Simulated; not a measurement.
BP (I-4m2), PBEsol with spin-orbit coupling, rigid bands: Condition of this run: uniaxial stress zz = -2 GPa (compression positive) (the target of the relaxation). band gap 1.05 eV, N_c = 2.82e19 cm⁻³ and N_v = 1.51e19 cm⁻³ at 300 K, conductivity masses along z (a = (0.00, 2.26, 2.27) Å; b = (2.26, 0.00, 2.27) Å; c = (2.26, 2.26, 0.00) Å) of 0.240 mₑ (electrons) and 0.374 mₑ (holes). Take k_BT = 0.02585 eV.

**Question.** Find the intrinsic carrier density and the intrinsic Fermi level.

**Answer.** n_i = √(N_c N_v) exp(−E_g/2k_BT) = 2.06e19 × exp(−20.31) = 3.1e10 cm⁻³. The level lies (k_BT/2) ln(N_v/N_c) = -8 meV from mid-gap (positive towards the conduction band). Each 0.1 eV added to the gap lowers n_i by a factor of 6.9.

**Question.** What thermal injection velocity √(2k_BT/πm) limits a ballistic channel along the direction named?

**Answer.** 1.10e7 cm/s for electrons and 8.80e6 cm/s for holes, a ratio of √(m_h/m_e) = 1.25, for dilute carriers.

**Question.** A film of it is 5 nm thick, with its normal along the direction named. Estimate the confinement energies in an infinite well.

**Answer.** ħ²π²/(2m t²) = 0.376 eV·nm²/(m/mₑ × t²) gives 62.7 meV for electrons and 40.2 meV for holes, so the gap would widen to about 1.15 eV. Finite barriers and nonparabolic bands lower this, and with several valleys or bands the heaviest mass along the normal sets the lowest level, not this average.

Rigid, parabolic bands with the computed gap; masses take one relaxation time for all states.
